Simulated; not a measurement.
Start from SnO2 in the rutile structure (space group P4_2/mnm, No. 136).

```xyz
6
Lattice="4.7585 0.0000 0.0000 0.0000 4.7585 0.0000 0.0000 0.0000 3.2001" Properties=species:S:1:pos:R:3 pbc="T T T"
Sn     0.0000     0.0000     0.0000
Sn     2.3793     2.3793     1.6001
O      1.4556     1.4556     0.0000
O      3.8349     0.9236     1.6001
O      0.9236     3.8349     1.6001
O      3.3029     3.3029     0.0000
```

The other end (x = 1) is PbO2 in the rutile structure (space group P4_2/mnm, No. 136): 14.11 Å³/atom, gap zero.

Level of theory: r2SCAN (PAW, spin-orbit coupling left out), earlier PAW set.

Modification: Pb replaces 50.0 % of the Sn, ordered in a cell of 12 atoms (starting symmetry I4_1md) and fully relaxed.

Starting cell:

```xyz
12
Lattice="-4.8885 0.0000 -3.2876 4.8885 0.0000 -3.2876 0.0000 -4.8885 3.2876" Properties=species:S:1:pos:R:3 pbc="T T T"
Sn     0.0000     0.0000     0.0000
Pb     0.0000     0.0000    -3.2876
Sn     2.4443    -2.4443    -1.6438
Pb    -2.4443    -2.4443    -1.6438
O     -3.3931    -3.3931     0.0000
O      1.4954    -3.3931     0.0000
O     -0.9488    -3.9397     1.6438
O     -0.9488    -3.9397    -1.6438
O      0.9488    -0.9488    -1.6438
O      0.9488    -0.9488    -4.9314
O     -1.4954    -1.4954     0.0000
O     -1.4954    -1.4954    -3.2876
```

What does the calculation give for the mixing energy and mean first-shell distances after the change?

The mixing energy comes out as +0.01 eV/atom (to 0.01 eV only: unlike meshes or grids); the mean first-shell distances comes out as Sn–O 2.076 Å (end compound: two at 2.059 Å, four at 2.065 Å), Pb–O 2.160 Å (end compound: two at 2.167 Å, four at 2.178 Å).

These are small ordered cells, not random alloys; other orderings at the same x differ. Spin-orbit coupling, missing from the scalar runs, can matter with Pb. Whether these cells are dynamically stable was not tested. All final runs are without spin polarisation. Gaps under 0.05 eV, about the width of the smearing, are given as zero. A zero or small gap of SnPbO4 and PbO2 can be the functional's error rather than a property of the material.
